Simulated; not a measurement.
Consider Cd in the hcp (Mg type) structure (space group P6_3/mmc, No. 194; a = 3.029 Å, c = 5.759 Å; relaxed with 0.1 eV smearing). Axes: x lies along a and z along c of the hexagonal cell.

Structures relaxed with PBE (plane waves to 420 eV, PAW, spin-orbit coupling left out).

Base:

Simulated powder pattern, Cu Kα1, λ = 1.54056 Å (kinematic, ideal powder, no thermal factors, no anomalous dispersion; the 14 strongest lines at most, above 2 %, up to 2θ = 90°):

```tsv
2θ (°)	I/Imax (%)	hkl
31.03	38	(002)
34.15	22	(100)
37.64	100	(101)
46.81	18	(102)
59.63	25	(103)
61.13	15	(110)
64.69	4.3	(004)
70.14	20	(112)
71.92	2.3	(200)
74.06	13	(201)
75.22	4.1	(104)
80.37	3.4	(202)
```

The change: uniaxial strain ε_xx = +3.00 %, all other strain components held at zero, atoms relaxed at fixed cell.

After the change:

Simulated powder pattern, Cu Kα1, λ = 1.54056 Å (kinematic, ideal powder, no thermal factors, no anomalous dispersion; the 14 strongest lines at most, above 2 %, up to 2θ = 90°):

```tsv
2θ (°)	I/Imax (%)	hkl
31.03	57	(002)
33.38	28	(100)
34.15	7.4	(010)
36.94	100	(101)
37.64	56	(011)
46.22	22	(102)
59.14	24	(103)
59.17	8.5	(2 -1 0)
59.63	14	(013)
60.65	15	(110)
68.32	11	(2 -1 2)
69.69	20	(112)
72.28	15	(201)
88.97	9.1	(203)
```

The indices refer to the base's conventional cell; one index is shown for lines that coincide. The space group is now Cmcm (No. 63).

No phonon test of stability was made.

The program is a quantum-chemistry and plane-wave code.
